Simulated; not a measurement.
Consider the following.

A slab with vacuum along the third vector:

```xyz
30
Lattice="3.2770 0.0000 0.0000 -1.6385 13.0432 0.0000 0.0000 0.0000 29.5000" Properties=species:S:1:pos:R:3 pbc="T T T"
Mo     1.6384     2.9729     8.4508
Se     0.0003     1.1044     8.3352
Se     1.6375     7.6949     9.0831
Se    -0.0008     4.6775     9.2654
Se     1.6381    10.7978     9.8775
Mo    -0.0006     8.9911    10.4876
Mo     0.0013     2.4106    10.6637
Se     1.6396     0.5312    11.2350
Se    -0.0006     6.9205    11.9186
Se     1.6393     3.7623    12.0640
Se    -0.0006    10.1783    12.7054
Mo     1.6379     8.3258    13.2428
Mo     1.6391     1.6802    13.4986
Se     1.6390    12.8752    14.0282
Se     1.6379     6.2516    14.6787
Se     0.0006     3.0866    14.8213
Se     1.6380     9.5063    15.4718
Mo    -0.0006     7.6581    16.0015
Mo     0.0006     1.0125    16.2573
Se     0.0006    12.2032    16.7946
Se    -0.0008     5.5760    17.4360
Se     1.6391     2.4178    17.5814
Se    -0.0011     8.8070    18.2650
Mo     1.6372     6.9277    18.8363
Mo     1.6391     0.3471    19.0123
Se     1.6389    11.5836    19.6225
Se     1.6393     4.6608    20.2346
Se     0.0010     1.6433    20.4169
Se     1.6382     8.2338    21.1649
Mo     0.0001     6.3654    21.0492
```

Model: 30-atom slab, Mo10Se20, 13.4 Å thick at the start, 8x2x1 mesh, Fermi-Dirac 0.025 eV, dipole correction, all atoms relaxed; held to the part of the start's symmetry that mesh and held atoms allow; no spin (no spin-polarised run to compare, though such a face may carry moments), no spin-orbit, no U. Its gap by band count is narrow, 0.11 eV on this mesh, and the smearing reaches across it.

Predict the ionisation potential (bulk valence edge below the top vacuum level) from PBE with D3(BJ) dispersion.

4.67 eV

Give the surface energy (mean of both faces) at the level PBE with D3(BJ) dispersion.

115 meV/Å²
